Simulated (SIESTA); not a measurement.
## Input and output of a self-consistent single point for InP (F-43m, 2 atoms in the cell) (SIESTA)

Method of the run: LDA PW92, numerical atomic orbitals DZP, PseudoDojo LDA standard norm-conserving potentials (rewritten from UPF to PSML) (SIESTA).

This input was run:

```
# files in the folder: In.psml P.psml (PseudoDojo LDA standard)
SystemName  InP
SystemLabel inp

NumberOfAtoms                2
NumberOfSpecies              2
%block ChemicalSpeciesLabel
  1 49 In
  2 15 P
%endblock ChemicalSpeciesLabel
LatticeConstant              1.0 Ang
%block LatticeVectors
     0.000000000    2.926195000    2.926195000
     2.926195000    0.000000000    2.926195000
     2.926195000    2.926195000    0.000000000
%endblock LatticeVectors
AtomicCoordinatesFormat      Fractional
%block AtomicCoordinatesAndAtomicSpecies
     0.000000000    0.000000000    0.000000000  1
     0.250000000    0.250000000    0.250000000  2
%endblock AtomicCoordinatesAndAtomicSpecies

XC.functional                LDA
XC.authors                   PW92
PAO.BasisSize                DZP
PAO.EnergyShift              0.005 Ry
MeshCutoff                   300 Ry
%block kgrid.MonkhorstPack
    7   0   0  0.0
    0   7   0  0.0
    0   0   7  0.0
%endblock kgrid.MonkhorstPack
OccupationFunction           FD
ElectronicTemperature        0.02 eV

MaxSCFIterations             150
SCF.Mixer.Method             Pulay
SCF.Mixer.Weight             0.1
SCF.Mixer.History            8
SCF.DM.Tolerance             1.0E-04
Diag.ParallelOverK           true
WriteForces                  true
```

Output, abridged:

```
reinit: Reading from file input.fdf

reinit: System Name: InP
reinit: System Label: inp

coor:   Atomic-coordinates input format  =     Fractional

siesta: Atomic coordinates (Bohr) and species
siesta:      0.00000   0.00000   0.00000  1        1
siesta:      2.76485   2.76485   2.76485  2        2

siesta: System type = bulk

initatomlists: Number of atoms, orbitals, and projectors:      2    31    36

siesta: ******************** Simulation parameters ****************************
redata: Spin configuration                          = none
redata: Time-Reversal Symmetry                      = T
redata: Number of Atomic Species                    =        2
redata: Mesh Cutoff                                 =   300.0000 Ry
redata: Net charge of the system                    =     0.0000 |e|
redata: Min. number of SCF Iter                     =        0
redata: Max. number of SCF Iter                     =      150
redata: SCF convergence failure will abort job
redata: SCF mix quantity                            = Hamiltonian
redata: Mix DM or H after convergence               =   F
redata: Recompute H after scf cycle                 =   F
redata: Mix DM in first SCF step                    =   T
redata: No kicks to SCF
redata: DM Mixing Weight for Kicks                  =     0.5000
redata: Require Harris convergence for SCF          =   F
redata: Harris energy tolerance for SCF             =     0.000100 eV
redata: Require DM convergence for SCF              =   T
redata: DM tolerance for SCF                        =     0.000100
redata: Require EDM convergence for SCF             =   F
redata: EDM tolerance for SCF                       =     0.001000 eV
redata: Require H convergence for SCF               =   T
redata: Hamiltonian tolerance for SCF               =     0.001000 eV
redata: Require (free) Energy convergence for SCF   =   F
redata: (free) Energy tolerance for SCF             =     0.000100 eV
redata: Using DFT-D3 dispersion                     =   F
redata: Using Saved Data (generic)                  =   F
redata: Method of Calculation                       = Diagonalization
redata: Electronic Temperature                      =   232.0904 K
redata: Number of TDED substeps                     =        3
redata: Dynamics option                             = Single-point calculation
redata: Save all siesta data in one NC              =   F
redata: ***********************************************************************

%block SCF.Mixers
  Pulay
%endblock SCF.Mixers

%block SCF.Mixer.Pulay
  # Mixing method
  method pulay
  variant stable

  # Mixing options
  weight 0.1000
  weight.linear 0.1000
  history 8
%endblock SCF.Mixer.Pulay

DM_history_depth set to one: no extrapolation allowed by default for geometry relaxation
Size of DM history Fstack: 1
Total number of electrons:    18.000000
Total ionic charge:    18.000000

* ProcessorY, Blocksize:    1  32

* Orbital distribution balance (max,min):    31    31

 Kpoints in:          196 . Kpoints trimmed:          172

siesta: k-grid: Number of k-points = 172
siesta: k-points from Monkhorst-Pack grid
siesta: k-cutoff (effective) =    14.484 Ang
siesta: k-point supercell and displacements
siesta: k-grid:     7     0     0      0.000
siesta: k-grid:     0     7     0      0.000
siesta: k-grid:     0     0     7      0.000

diag: Algorithm                                     = D&C
diag: Parallel over k                               =   F
diag: Use parallel 2D distribution                  =   F
diag: Parallel block-size                           = 32
diag: Parallel distribution                         =     1 x     1
diag: Used triangular part                          = Lower
diag: Absolute tolerance                            =  0.100E-15
diag: Orthogonalization factor                      =  0.100E-05
diag: Memory factor                                 =  1.0000

superc: Internal auxiliary supercell:     5 x     5 x     5  =     125
superc: Number of atoms, orbitals, and projectors:    250   3875   4500

                        Single-point calculation

superc: Internal auxiliary supercell:     5 x     5 x     5  =     125
superc: Number of atoms, orbitals, and projectors:    250   3875   4500

outcell: Unit cell vectors (Ang):
        0.000000    2.926195    2.926195
        2.926195    0.000000    2.926195
        2.926195    2.926195    0.000000

outcell: Cell vector modules (Ang)   :    4.138265    4.138265    4.138265
outcell: Cell angles (23,13,12) (deg):     60.0000     60.0000     60.0000
outcell: Cell volume (Ang**3)        :     50.1118
new_DM -- step:     1
Initializing Density Matrix...

Attempting to read DM from file... Failed...
DM filled with atomic data:

InitMesh: MESH = 36 x 36 x 36 = 46656
InitMesh: Mesh cutoff (required, used) =   300.000   313.734 Ry

stepf: Fermi-Dirac step function

        iscf     Eharris(eV)        E_KS(eV)     FreeEng(eV)     dDmax    Ef(eV) dHmax(eV)
   scf:    1    -1988.459696    -1991.193390    -1991.193390  1.679799 -4.973462  3.781002
   scf:    2    -1991.619390    -1991.413944    -1991.413944  0.028554 -4.787826  3.058592
   scf:    3    -1991.901157    -1991.751302    -1991.751302  0.102377 -4.599760  0.443300
   scf:    4    -1991.759392    -1991.756753    -1991.756753  0.041866 -4.689922  0.210711
   scf:    5    -1991.757343    -1991.757310    -1991.757310  0.016959 -4.666191  0.095963
   scf:    6    -1991.757672    -1991.757513    -1991.757513  0.006308 -4.668514  0.007437
   scf:    7    -1991.757368    -1991.757454    -1991.757454  0.003340 -4.674065  0.058917
   scf:    8    -1991.757551    -1991.757514    -1991.757514  0.003114 -4.668602  0.001090
mix: Pulay -- inversion failed, > SVD [rank/size] 5 / 7
   scf:    9    -1991.757514    -1991.757514    -1991.757514  0.000051 -4.669182  0.000110

SCF Convergence by DM+H criterion
max |DM_out - DM_in|         :     0.0000506160
max |H_out - H_in|      (eV) :     0.0001099848
SCF cycle converged after 9 iterations

Using DM_out to compute the final energy and forces

siesta: E_KS(eV) =            -1991.7575

siesta: E_KS - E_eggbox =     -1991.7575

siesta: Atomic forces (eV/Ang):
     1    0.000000    0.000000    0.000000
     2   -0.000000   -0.000000   -0.000000
   Tot    0.000000   -0.000000    0.000000
   Max    0.000000
   Res    0.000000    sqrt( Sum f_i^2 / 3N )
   Max    0.000000    constrained

Stress tensor Voigt[x,y,z,yz,xz,xy] (kbar):        6.38        6.38        6.38       -0.00       -0.00       -0.00
(Free)E + p*V (eV/cell)    -1991.9570
Target enthalpy (eV/cell)    -1991.7575

siesta: Program's energy decomposition (eV):
siesta: Ebs     =      -272.333534
siesta: Eions   =      2588.138671
siesta: Ena     =       347.452726
siesta: Ekin    =      1198.703719
siesta: Enl     =      -369.353858
siesta: Eso     =         0.000000
siesta: Edftu   =         0.000000
siesta: DEna    =        11.256140
siesta: DUscf   =         0.427791
siesta: DUext   =         0.000000
siesta: Ex      =      -540.038929
siesta: Ec      =       -52.066432
siesta: Exc     =      -592.105361
siesta: Eharris =     -1991.757514
siesta: Etot    =     -1991.757514
siesta: FreeEng =     -1991.757514

siesta: Stress tensor (static) (eV/Ang**3):
siesta:     0.003982   -0.000000   -0.000000
siesta:    -0.000000    0.003982   -0.000000
siesta:    -0.000000   -0.000000    0.003982

siesta: Cell volume =         50.111775 Ang**3

siesta: Pressure (static):
siesta:                Solid            Molecule  Units
siesta:          -0.00004337         -0.00004337  Ry/Bohr**3
siesta:          -0.00398177         -0.00398177  eV/Ang**3
siesta:          -6.37950345         -6.37950345  kBar
```

The run converged in 9 iterations.

The starting cell has typed, rounded lattice constants, without a prior relaxation at this level. Its lattice was rescaled by up to half a per cent. Values carry the incompleteness of an atom-centred basis.
